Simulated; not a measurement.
This concerns the strain energy of CuCl, cell A over cell B. The value is E(A) − E(B), in meV per atom.

A: CuCl (wurtzite, P6₃mc), 4 atoms in the cell, strained: lattice held at the given values; this is a cell whose start was taken from, or built on, an entry of a structure database, and that this text hasn't matched to a measured one; spin state with PBE: run without spin, k-point mesh 9×9×5 on the run's own vectors.
```
CuCl
1.0
    3.62983     0.00000     0.00000
   -1.81491     3.14352     0.00000
    0.00000     0.00000     6.34153
Cu Cl
2 2
Cartesian
  1.81491   1.04784   5.47582
  0.00000   2.09568   2.30505
  1.81491   1.04784   3.24379
  0.00000   2.09568   0.07302
```

B: CuCl (wurtzite, P6₃mc), 4 atoms in the cell, strained: lattice held at the given values; this is a cell whose start was taken from, or built on, an entry of a structure database, and that this text hasn't matched to a measured one; spin state with PBE: run without spin, k-point mesh 9×9×5 on the run's own vectors.
```yaml
crystal:
  lattice:
    - [3.78107, 0.00000, 0.00000]
    - [-1.89054, 3.27450, 0.00000]
    - [0.00000, 0.00000, 6.21719]
  atoms:
    - { symbol: Cu, position: [0.66667, 0.33333, 0.87299] }
    - { symbol: Cu, position: [0.33333, 0.66667, 0.37299] }
    - { symbol: Cl, position: [0.66667, 0.33333, 0.50201] }
    - { symbol: Cl, position: [0.33333, 0.66667, 0.00201] }
```

All numbers come from an electronic-structure code, plane waves with PAW, the program's default PAW set, cutoff 420 eV. The structures are at rest with PBE, within the held lattices; other levels are single points on them. HSE06 runs on coarser k-point meshes, mended by the PBE difference between the two meshes. Neutral cells; Fermi-Dirac smearing of at most 0.05 eV in the solids, energies taken to zero width. The lattices are those relaxed with PBE or held as stated, so at other levels the solids can be strained, which adds to the spread. A dispersion term (D3(BJ), or D4 for r2SCAN) was computed beside these levels and is taken off wherever the name lacks it. The PAW files were made for PBE and serve at the other functionals too. Space groups of crystals are read within 0.01 Å. Nuclei at rest; no vibrational terms. The d electrons get no Hubbard U.

Levels: PBE, PBE+D3(BJ), LDA, PBEsol, RPBE, HSE06.

Problem. Which lies lower at each level?

Solution. CuCl (wurtzite, P6₃mc) (B): PBE (28), PBE+D3(BJ) (8), RPBE (49), HSE06 (34); CuCl (wurtzite, P6₃mc) (A): LDA (-21); too close to call: PBEsol (-1) (values in meV/atom; within 2 meV/atom of zero counts as too close to call). The levels shown span 70 meV/atom, from LDA (-21) to RPBE (49). They disagree on the sign.
